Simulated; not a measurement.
PbO: energy against strain

PbO (litharge, P4/nmm, 20.318 Å³/atom at rest, c along z) under a strain ε along a (axis x), the other axes held. PBE-D3(BJ) in a plane-wave DFT program (PAW, default set), 420 eV, 8×8×7 Γ-centred mesh, Fermi-Dirac smearing 0.05 eV; ions are relaxed within the symmetry of each cell.

Here s stands for strain and y for E less E0.

| strain (%) | E less E0 (meV/atom) |
|---|---|
| -1.20 | 0.61 |
| -0.60 | 0.15 |
| 0.00 | 0.00 |
| 0.60 | 0.13 |
| 1.20 | 0.56 |
| 3.00 | ? |

Q: Fit y against s with a parabola, and predict the withheld value at s = 3.00.

A: Least squares gives y = -0.004 - 0.0200·s + 0.4087·s². Residuals (row less fit): 0.001, -0.005, 0.004, -0.001, -0.001; standard error 0.005 (degrees of freedom: 2). Twice the quadratic coefficient over the volume, 2 × 0.4087 meV × 10⁴ × 0.1602 / 20.318 Å³, is the elastic constant C11 = 64 ± 0.6 GPa. At the withheld row, y = -0.004 - 0.0200 × 3.0 + 0.4087 × 3.0² = 3.614 meV/atom. The calculation gives 3.46 meV/atom, 0.154 meV/atom below the prediction (4.5 % of the range of y in the table). The row lies outside the fitted rows, so this is an extrapolation. The fitted rows scatter only by rounding.

One order more, fitted to all 11 runs of the series, follows each within 0.01, so the miss is the next term of a smooth law. Rows are the converged runs of the series near zero and its far end; series whose fitted rows scatter by over a few per cent of the range, as at a crossing or softening among them, aren't shown in this form. Most that stay on the fit to the last digits aren't either.
